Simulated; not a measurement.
Given:

```yaml
crystal:
  lattice:
    - [2.69576, 0.00000, 0.00000]
    - [0.00000, 2.69576, 0.00000]
    - [1.34788, -1.34788, 2.09924]
  atoms:
    - { symbol: Pt, position: [0.00000, 0.00000, 0.00000] }
```

No spin polarisation.

Computed with PBE, no spin-orbit coupling. k-mesh 28×28×28 (Γ-centred); smearing 0.1 eV (Fermi–Dirac).

### Question
Predict the pressure and band gap.

### Answer
The pressure (mean of the normal stresses, compression positive) is 8.3 GPa and the band gap is zero.

The cells carry an imposed strain or load. Stability against distortions was not tested. All final runs are without spin polarisation. The cell was made from Pt in the fcc (Cu type) structure (space group Fm-3m, No. 225) by this change: biaxial strain −4.02 %, plane normal [001], relaxed out of plane.
